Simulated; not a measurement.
O on the 1x1 (001) surface of tetragonal MoSi2 (cut with top plane Si), one in a 2x2 cell, energies for each (41.4 Å²). Energies are against ½ O2(g), without zero-point or thermal terms; each row is named by its start.

Host crystal: tetragonal MoSi2, a metal or without a clear band gap (PBE).

These are PBE (plane waves to 420 eV, PAW) values and carry that method's errors.

Problem. Which site binds most strongly?
A) top Si
B) bridge Si-Si (span 3.2 Å)
C) over Mo at depth 1.2 Å

Solution. B, bridge Si-Si (span 3.2 Å). Adsorption energies: bridge Si-Si (span 3.2 Å) -2.71 eV; top Si -2.38 eV; over Mo at depth 1.2 Å -1.96 eV.
